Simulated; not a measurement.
Start from PbTe in the rock salt structure (space group Fm-3m, No. 225; a = 6.5343 Å).

The values are results of r2SCAN (plane waves to 500 eV, PAW, no spin-orbit coupling), not measurements.

Strains are applied to the cell and any free atomic positions relax.

One change was made to it. Results:

The electron mass changes from 0.34 mₑ along k, 0.12 mₑ across (at L) to 0.37 mₑ along k, 0.12 mₑ across (at L); the pressure goes from zero to -2.64 GPa; the valley order (the lowest conduction-band minima on the path, energy above the VBM, named in the base's zone) becomes L along ⟨111⟩ 1.22 eV; a point along ⟨110⟩, about 0.5 Å⁻¹ from Γ 1.69 eV; a point along ⟨100⟩, about 0.3 Å⁻¹ from Γ 2.09 eV (base: L along ⟨111⟩ 1.09 eV; a point along ⟨110⟩, about 0.5 Å⁻¹ from Γ 1.61 eV; a point along ⟨100⟩, about 0.3 Å⁻¹ from Γ 2.01 eV).

Which of these changes matches the shifts?
A) isotropic strain +2.00 %
B) isotropic strain +2.50 %
C) isotropic strain +3.00 %
D) isotropic strain +1.00 %
E) isotropic strain +0.50 %

B, isotropic strain +2.50 %. For comparison, the valley order in the other runs: isotropic strain +1.00 % gives L along ⟨111⟩ 1.15 eV; a point along ⟨110⟩, about 0.5 Å⁻¹ from Γ 1.65 eV; a point along ⟨100⟩, about 0.3 Å⁻¹ from Γ 2.05 eV; isotropic strain +0.50 % gives L along ⟨111⟩ 1.12 eV; a point along ⟨110⟩, about 0.5 Å⁻¹ from Γ 1.63 eV; a point along ⟨100⟩, about 0.3 Å⁻¹ from Γ 2.03 eV; isotropic strain +3.00 % gives L along ⟨111⟩ 1.24 eV; a point along ⟨110⟩, about 0.5 Å⁻¹ from Γ 1.71 eV; a point along ⟨100⟩, about 0.3 Å⁻¹ from Γ 2.10 eV; isotropic strain +2.00 % gives L along ⟨111⟩ 1.20 eV; a point along ⟨110⟩, about 0.5 Å⁻¹ from Γ 1.68 eV; a point along ⟨100⟩, about 0.3 Å⁻¹ from Γ 2.08 eV.

Spin-orbit coupling, missing from the scalar runs, can matter with Pb and Te. The levels and masses belong to the bands next to the band gap. Masses are band curvatures over ±0.01 Å⁻¹ around the edge. Along k means along the line from Γ to the band edge. Stability against distortions was not tested.

The program is a code for electronic structure.
